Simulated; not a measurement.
Base system: HfC in the rock salt structure (space group Fm-3m, No. 225; relaxed with 0.1 eV smearing).

```yaml
crystal:
  lattice:
    - [0.00000, 2.32568, 2.32568]
    - [2.32568, 0.00000, 2.32568]
    - [2.32568, 2.32568, 0.00000]
  atoms:
    - { symbol: C, position: [0.00000, 0.00000, 0.00000] }
    - { symbol: Hf, position: [0.50000, 0.50000, 0.50000] }
```

Cartesian axes are those of the cell as printed.

Computed with PBE (PAW, no spin-orbit coupling).

For the base:

- Space group = Fm-3m (No. 225)

Now apply this change: 0.5 GPa uniaxial tension along z; all other stress components relax to zero.

Problem. How does this affect the strain response?

Solution. The strain response (xx, yy, zz) amounts to (−0.02, −0.02, +0.11) %.

Problem. What does the calculation give for the space group after the change?

Solution. The space group becomes I4/mmm (No. 139) (base: Fm-3m (No. 225)).

Problem. What does the calculation give for the energy relative to the base after the change?

Solution. The energy stays essentially unchanged.

Only the symmetry that the load breaks is released, and stability is untested.
